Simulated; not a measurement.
# Response to strain in KTaO3

Consider KTaO$_{3}$ in the cubic perovskite structure (space group Pm-3m, No. 221; a = 3.952 Å). Axes: x, y, z lie along the cube axes.

Biaxial strain is applied to the cell and the out-of-plane vector relaxes. Symmetry (P4/mmm under strain) holds all atoms at their centrosymmetric sites, so polar displacements, which tensile strain can favour, are excluded.

All numbers come from an electronic-structure code, LDA, PAW, cutoff 420 eV, without spin-orbit coupling.

```tsv
biaxial strain, plane normal [001], relaxed out of plane (%)	band gap (eV)
0	2.13
0.6	?
1.2	2.06
1.8	2.02
2.4	1.99
3	1.95
```

### Question
Fit E_g = E₀ + Dε (ε in %) to the rows shown and predict the withheld row.

### Answer
Least squares on the printed values gives E₀ = 2.13 eV, D = -59.7 meV per % of strain (largest residual 0.00 eV); this predicts 2.09 eV, and the run gives 2.09 eV, in agreement.

With Ta present, leaving out spin-orbit coupling can change the band edges. Whether these cells are dynamically stable was not tested.
